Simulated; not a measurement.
A run: Ta with a change (uniaxial strain ε_zz = −2.50 %); PBE (PAW; 420 eV plane waves; without spin-orbit coupling).

Input:

Input:
```yaml
crystal:
  lattice:
    - [-1.6602274689, 1.6602274689, 1.6187217822]
    - [1.6602274689, -1.6602274689, 1.6187217822]
    - [1.6602274689, 1.6602274689, -1.6187217822]
  atoms:
    - { symbol: Ta, position: [0, 0, 0] }
basis: { ecutwfc: 420, ecutrho_ratio: 4, xc_grid: 2, fft_grid_basis: typed }
kpoints: { mp_grid: { grid: [28, 28, 28] } }
hamiltonian:
  xc: pbe
  dispersion: none
  pseudopotentials: { kind: paw }
scf: { occupations: { method: fermi_dirac, width: 0.1 }, convergence: { dr2_threshold: 0.0000000001 } }
relax: { f_tol: 0.005, max_steps: 50 }
output: { forces: true, stress: true }
checkpoint: { write: state.ck, write_every: 1000 }
```

Output (explanatory and most iteration lines left out):

```
Relaxation: its limit of steps is 50 (relax.max_steps)
Pseudopotential: Ta, paw, valence charge 13
Crystal: 1 atoms, lattice volume = 17.847 Å³
Basis set: ecut = 420 eV, 353 PW (Γ), exchange–correlation on 40×40×40 points (8 copies of the dense FFT grid, shifted against one another)
Bands: 11, of which v1, the nominal top of the filled ones, is band 7 counted from 1 (6 counted from 0)
Symmetry: 16 space group operations
Space group: I4/mmm (ITA 139), of the structure as read, at distance tolerance 2.6e-5 Å
k-points: 1639 of 21952
Functional: x = pbe(κ = 0.804, μ = 0.2195149727645171), c = pbe(β = 0.06672455060314922)
SCF iter   1: F=—  HF=-9932.262864 eV  |F-HF|=—  |Δ(HF+E_count)|=         —  Δρ=2.13e-3  dr2=2.17e-4  ethr=1.77e-3  ⟨swp⟩=5.1  Hψ=101083  notcnv=0
SCF iter   2: F=—  HF=-9932.262701 eV  |F-HF|=—  |Δ(HF+E_count)|=   1.63e-4  Δρ=9.99e-4  dr2=4.65e-5  ethr=1.67e-6  ⟨swp⟩=2.2  Hψ=40090  notcnv=0
SCF 1 converged in 6 iterations: F = -9932.262771 eV  dr2 = 3.81e-12
relax step   1: F+E_penalty+E_count = -9932.26277102 eV  Δ(F+E_penalty+E_count) = +0.000e0 eV  max|allowed force component| = 0.000e0 eV/Å  Δτ_max = 0.0000 Å  (6 SCF iters, accepted)
SCF converged after 6 iterations
Free energy (F): -9932.262771 eV
Internal energy: -9932.219578 eV  (E = F + TS)
E sigma→0 (E₀):  -9932.241174 eV
Entropy (-TS):   -0.043193 eV (-43.193 meV/atom)
Fermi energy:    18.849680 eV
--- Forces (eV/Å), atoms counted from 1 ---
  atom   1  Ta    -0.00000000     0.00000000     0.00000000
--- Stress (GPa, compression-positive) ---
        4.276424       0.000000       0.000000
        0.000000       4.276424      -0.000000
        0.000000      -0.000000       7.065352
  P = ⅓ Tr σ = 5.2061 GPa (52.061 kbar)
--- Relaxed structure (1 steps of the walk, 1 accepted, 0 SCFs on fresh bases) ---
  atoms:
    - { symbol: Ta, position: [0.0, 0.0, 0.0] }
```

Whether these cells are dynamically stable was not tested. All final runs are without spin polarisation. The cell was made from Ta in the bcc (W type) structure (space group Im-3m, No. 229) by this change: uniaxial strain ε_zz = −2.50 %.
